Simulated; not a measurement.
For CaC2 (I4/mmm, No. 139; start mp-2482), PBE (PAW) gives:

| Property | Result |
|---|---|
| equilibrium lattice constant a | 3.890 Å |
| lattice parameter c | 6.392 Å |

**Question.** What does PBE-D3(BJ) (plane waves, PAW) give for the same quantities?

**Answer.** 
- lattice constant a: 3.838 Å (falls by 1.3 %)
- lattice parameter c: 6.353 Å (shrinks by 0.6 %)

Changes are worked out from the printed values.

Unless a cell is named, each level is at its own relaxed cell (PBE 16.12, PBE-D3(BJ) 15.59 Å³/atom).

Caveats: the relaxation could not lower the start's symmetry, so the cell can be a saddle point above a distorted one (PBE, PBE-D3(BJ)). The program's density-functional and Hartree–Fock values are scalar-relativistic unless marked +SOC, with PAW data made under PBE.

A start named mp-… is a Materials Project structure, which can be a computed phase never made.
